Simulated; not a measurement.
For Zr2N (P4₂/mnm, No. 136, 6 atoms in the cell; start mp-1014265), LDA (PAW) gives:

equilibrium lattice constant a: 5.332 Å
lattice parameter c: 3.253 Å
bulk modulus: 197 GPa
cohesive energy: 8.40 eV/atom

**Question.** What does r²SCAN (PAW) give for the same quantities?

**Answer.** 
- lattice constant a: 5.414 Å (increases by 1.5 %)
- lattice parameter c: 3.304 Å (goes up by 1.6 %)
- bulk modulus: 184 GPa (falls by 6.6 %)
- cohesive energy: 6.77 eV/atom (decreases by 1.63 eV/atom)

Changes are worked out from the printed values.

Unless a cell is named, each level is at its own relaxed cell (LDA 15.41, r²SCAN 16.14 Å³/atom).

Caveats: the bulk modulus is −V dP/dV from two relaxed cells at ±2 % in volume (LDA, r²SCAN); the relaxation could not lower the start's symmetry, so the cell can be a saddle point above a distorted one (LDA, r²SCAN). The program's density-functional and Hartree–Fock values are scalar-relativistic unless marked +SOC, with PAW data made under PBE.

A start named mp-… is a Materials Project structure, which need not be a measured phase.
